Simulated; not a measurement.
Wurtzite ZnTe (metastable phase), treated with PBEsol (PAW).

Run with plane-wave cutoff 520 eV, 12×12×6 k mesh (along the axes of the cell as run), Fermi–Dirac smearing 0.01 eV, scalar-relativistic PAW data made under PBE.

The volume scan:

```csv
V (Å³/atom),E − E_lowest (meV/atom),P (GPa)
26.788,7.52,2.242
27.346,1.81,1.057
27.904,0.00,0.000
28.462,1.68,-0.946
29.020,6.47,-1.789
```

### Question
Estimate the bulk modulus from the pressures at 27.346 and 28.462 Å³/atom, and compare it with a fit to all energies.

### Answer
B = −V dP/dV. Between V = 27.346 and 28.462 Å³/atom, dP/dV = (-0.946 − (1.057))/(28.462 − 27.346) = -1.79 GPa per Å³/atom; at the midpoint 27.904 Å³/atom this gives B ≈ 50.1 GPa. The third-order Birch–Murnaghan fit gives V0 = 27.904 Å³/atom, B0 = 50.0 GPa, B′ = 4.7, which lies within 1 % of that estimate.

Shape and atoms are relaxed at each volume.

Note: the bulk modulus comes from volumes at which shape and atoms were relaxed.

Spin–orbit coupling is not included.

The computed numbers hold no vibrational or temperature effects.
